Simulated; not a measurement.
Consider the following.

```
CELL_PARAMETERS angstrom
      5.44127     0.00000     0.00000
      0.00000     5.44127     0.00000
      0.00000     0.00000     3.91174
ATOMIC_POSITIONS crystal
  Ba 0.50000 0.00000 0.50000
  Ba 0.00000 0.50000 0.50000
  Mn 0.00000 0.00000 0.00000
  Mn 0.50000 0.50000 0.00000
  O  0.00000 0.00000 0.50000
  O  0.50000 0.50000 0.50000
  O  0.75000 0.75000 0.00000
  O  0.25000 0.25000 0.00000
  O  0.75000 0.25000 0.00000
  O  0.25000 0.75000 0.00000
```

Spin-polarised, with starting moments of sign Ba0 Ba0 Mn+ Mn− O0 O0 O0 O0 O0 O0.

Method: PBEsol/PAW, without spin-orbit coupling. k-mesh 9×9×12 (Γ-centred); smearing 0.05 eV (Fermi–Dirac).

Predict the largest site moment, space group and band gap.

The largest site moment comes out as 2.25 μB, the space group (of the atoms, moments ignored) is P4/mmm (No. 123) and the band gap is zero.

Other magnetic orders, which the real material may have, were not ruled out. Stability against distortions was not tested. No Hubbard U is applied, and correlation can decide whether such a compound is a metal. The cell was made from BaMnO3 in the cubic perovskite structure (space group Pm-3m, No. 221; ferromagnetic; a cell from a computed database, its experimental status unchecked) by this change: ↑↓ start, q = (0, 1/2, 1/2), 10 atoms. Many cubic perovskites are stable only at high temperature; tilts and polar distortions were not tested.
